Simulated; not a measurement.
Consider the energy of one form of Ni over another. The value is E(A) − E(B), in meV per atom.

A: Ni (diamond, Fd-3m), 2 atoms in the cell; this is a structure built by hand that this text hasn't matched to a measured one; spin state with PBE: parallel moments, net moment 1.6 μB a cell, k-point mesh 20×20×20 on the run's own vectors.
```xyz
2
Lattice="0.0000 2.5523 2.5523 2.5523 0.0000 2.5523 2.5523 2.5523 0.0000" Properties=species:S:1:pos:R:3 pbc="T T T"
Ni     3.8285     3.8285     3.8285
Ni     2.5523     2.5523     2.5523
```

B: Ni (fcc, Fm-3m), 1 atom in the cell; spin state with PBE: net moment 0.6 μB a cell, k-point mesh 30×30×30 on the run's own vectors.
```yaml
crystal:
  lattice:
    - [0.00000, 1.76031, 1.76031]
    - [1.76031, 0.00000, 1.76031]
    - [1.76031, 1.76031, 0.00000]
  atoms:
    - { symbol: Ni, position: [0.00000, 0.00000, 0.00000] }
```

All numbers come from an electronic-structure code, plane waves with PAW, the program's default PAW set, cutoff 500 eV for r2SCAN and 420 eV for PBE. The structures are at rest with PBE; other levels are single points on them. Neutral cells; Fermi-Dirac smearing of at most 0.10 eV in the solids, energies taken to zero width. The lattices are those relaxed with PBE, so at other levels the solids can be strained. A dispersion term (D3(BJ), or D4 for r2SCAN) was computed beside these levels and is taken off wherever the name lacks it. Nuclei at rest; no vibrational terms. No search over spin orders was made beyond those shown. The state moves with the level: A has a net moment of 1.7 μB with r2SCAN and 1.6 μB with PBE. No phonons were computed, so the higher form may be unstable once its symmetry is let go.

### Question
Predict the value from r2SCAN.

### Answer
1271 meV/atom for A less B, so Ni (fcc, Fm-3m) (B) lies lower.
